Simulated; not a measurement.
Start from ZrSe₂ in the CdI2 type structure (space group P-3m1, No. 164; a = 3.735 Å, c = 6.032 Å; layered, stacked along the Cartesian z axis). Axes: x lies along a and z along c of the hexagonal cell.

Calculations: PBE-D3(BJ) (PAW, scalar-relativistic without spin-orbit coupling).

For the base:

```
Item                             Value
-----------------------------  -------
Pressure                       0.0 GPa
Shortest interatomic distance  2.684 Å
```

It is then changed as follows: uniaxial strain ε_yy = +1.78 %, all other strain components held at zero, atoms relaxed at fixed cell.

**Question.** Predict the new pressure, largest internal atomic displacement and shortest interatomic distance.

**Answer.** The pressure (mean of the normal stresses, compression positive) goes from zero to -0.8 GPa; the largest internal atomic displacement amounts to 0.017 Å; the shortest interatomic distance rises by 0.003 Å (2.684 Å → 2.687 Å).

No phonon test of stability was made. All final runs are without spin polarisation. Gaps under 0.05 eV, about the width of the smearing, are given as zero.
